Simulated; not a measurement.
rock-salt NaCl, cell Na32Cl32, at 300 K and a fixed volume of 23.12 Å³/atom (total pressure 0.9 GPa in the classical run, on this k-sampling). These are PBE (plane waves, PAW) values and carry that method's errors. k-points: Γ only. The nuclei were sampled twice by Langevin dynamics: as classical particles (2.8 ps), and as quantum particles by path-integral MD with a ring of 4 beads (1.8 ps). The classical run's thermal shifts were scaled from its mean of 307 K to the target. k_BT = 25.9 meV.

Q: Are classical nuclei good enough here for the energy, the pressure and the atoms' spread?

A: The quantum kinetic energy is 1.04 times 3k_BT/2; the total energy differs by +4 ± 1 meV/atom and the pressure by +0.05 ± 0.02 GPa. U_iso of Cl goes from 0.016 Å² to 0.016 Å²; U_iso of Na goes from 0.020 Å² to 0.020 Å². Classical nuclei serve within about 10 %.
